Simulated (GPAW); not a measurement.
Input and output of a self-consistent single point for SnTe (Fm-3m, 2 atoms in the cell) (GPAW).

Method: PBEsol, GPAW PAW datasets PBEsol (made by gpaw-setup) (plane waves; GPAW 25.7.0).

```
SnTe
1.0
    0.00000     3.12401     3.12401
    3.12401     0.00000     3.12401
    3.12401     3.12401     0.00000
Sn Te
1 1
Direct
  0.00000   0.00000   0.00000
  0.50000   0.50000   0.50000
```

Reference input (self-consistent single point, DFT PBE, plane waves, GPAW PAW datasets PBE (gpaw-data 1.0.1)): mode = pw; ecut = 600 eV; xc = PBE; kpts = 6 6 6; mesh shift (steps) = 0 0 0; occupations.name = methfessel-paxton; occupations.width = 0.136 eV; occupations.order = 0; nbands = -4; convergence.density = 1e-05 e/electron; convergence.bands = -2; symmetry.symmorphic = false. This run's input differs from it in these lines:

```diff
@@ -13,3 +13,3 @@
 calc = GPAW(mode=PW(600),
-            xc='PBE',
+            xc='PBEsol',
             kpts={'size': (6, 6, 6), 'gamma': True},
```

Its files differ too (potentials: GPAW PAW datasets PBEsol (made by gpaw-setup)).

Log, with long lists cut:

```
     iter     time        total  log10-change:
                         energy   eigst   dens
iter:   1 --:--:--    -8.628087   +0.36
iter:   2 --:--:--    -8.633656   -0.47  -1.53
iter:   3 --:--:--    -8.612164   -1.85  -1.56
iter:   4 --:--:--    -8.613228   -1.90  -1.71
iter:   5 --:--:--    -8.607173c  -2.85  -1.99
iter:   6 --:--:--    -8.605203c  -3.51  -2.27
iter:   7 --:--:--    -8.605210c  -4.36  -3.22
iter:   8 --:--:--    -8.605204c  -5.22  -3.22
iter:   9 --:--:--    -8.605197c  -6.19  -3.26
iter:  10 --:--:--    -8.605208c  -4.92  -3.25
iter:  11 --:--:--    -8.605207c  -5.32  -3.14
   [... lines left out ...]
iter:  18 --:--:--    -8.605206c  -7.22  -3.88
iter:  19 --:--:--    -8.605204c  -7.48c -4.00
iter:  20 --:--:--    -8.605202c  -6.90  -4.08
iter:  21 --:--:--    -8.605201c  -7.79c -4.28
iter:  22 --:--:--    -8.605202c  -7.56c -4.31
iter:  23 --:--:--    -8.605202c  -7.77c -4.50
iter:  24 --:--:--    -8.605202c  -9.02c -4.99
iter:  25 --:--:--    -8.605202c  -8.82c -4.89
iter:  26 --:--:--    -8.605201c  -7.91c -4.77
iter:  27 --:--:--    -8.605202c  -8.63c -4.86
iter:  28 --:--:--    -8.605202c -10.16c -4.93
iter:  29 --:--:--    -8.605202c  -9.18c -4.94
iter:  30 --:--:--    -8.605202c  -9.81c -5.09c
Converged after 30 iterations.

Dipole moment: (-0.000000, -0.000000, -0.000000) |e|*Ang

Energy contributions relative to reference atoms: (reference = -352647.811924)

Kinetic:        +13.603327
Potential:      -13.631898
External:        +0.000000
XC:              -8.695104
Entropy (-ST):   -0.001472
Local:           +0.119210
SIC:             +0.000000
--------------------------
Free energy:     -8.605938
Extrapolated:    -8.605202

Showing only first 2 kpts
 Kpt  Band  Eigenvalues  Occupancy
  0     8      4.40494    2.00000
  0     9      4.40494    2.00000
  0    10      9.99303    0.00000
  0    11      9.99303    0.00000

  1     8      3.88472    2.00000
  1     9      5.85796    2.00000
  1    10      7.51252    0.00000
  1    11     10.10287    0.00000

Fermi level: 6.65666

Gap: 0.230 eV
Transition (v -> c):
  (s=0, k=15, n=9, [0.50, 0.50, 0.50]) -> (s=0, k=15, n=10, [0.50, 0.50, 0.50])
No difference between direct/indirect transitions
Energy (eV): -8.605202

Forces in eV/Ang:
  0 Sn    0.00000    0.00000   -0.00000
  1 Te   -0.00000    0.00000    0.00000

Stress tensor:
    -0.004068    -0.000000     0.000000
    -0.000000    -0.004068     0.000000
     0.000000     0.000000    -0.004068
Stress (GPa, Voigt): [-0.6518 -0.6518 -0.6518  0.      0.     -0.    ]
```

The run converged in 30 iterations. GPAW prints stress with tension positive. Against the reference run the pressure goes from 3.37 to 0.65 GPa and the gap on the mesh goes from 0.186 to 0.230 eV.

The starting cell comes from a database of computed structures (which also holds hypothetical and non-ambient phases and stackings), without a prior relaxation at this level. Its lattice was rescaled by a random factor within 2.5 % of one. Spin-orbit coupling is off.
